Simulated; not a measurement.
Cr: magnetic orders

Take Cr in the bcc (W type) structure (space group Im-3m, No. 229; a = 2.8479 Å; non-magnetic) as the base.

Each order is relaxed in cell and atoms; arrows give the starting signs on the magnetic atoms, and q is in reciprocal vectors of the primitive one-atom cell, where (1/2, 1/2, 1/2) sets the cube's corner and centre atoms antiparallel.

Method: PBE, no spin-orbit coupling, earlier PAW set.

Notes on the quantities. energy relative to the base: σ→0; to 0.01 eV only: unlike meshes or grids.

```csv
change,energy relative to the base,shortest interatomic distance
base,0.00 eV/atom,2.466 Å
"↑↓ start, q = (1/2, 1/2, 1/2), 2 atoms",-0.01 eV/atom,2.482 Å
"↑↓ start, q = (0, 0, 1/2), 2 atoms",0.00 eV/atom,2.466 Å
non-magnetic,0.00 eV/atom,2.466 Å
```

The magnetic state is the one reached from the starting moments; the real material's order can differ, and small cells can't hold many antiferromagnetic ones. Whether these cells are dynamically stable was not tested. Starting moments died away, wholly or in part, for the base and ↑↓ start, q = (0, 0, 1/2), 2 atoms; another magnetic solution may exist. Spin-polarised in the final run: ↑↓ start, q = (1/2, 1/2, 1/2), 2 atoms; the other runs are not. Real Cr is antiferromagnetic at low temperature and ambient pressure, with an incommensurate spin-density wave. The ↑↓ order with q = (1/2, 1/2, 1/2) is its simple commensurate approximation; the long-wave modulation doesn't fit in these small cells.
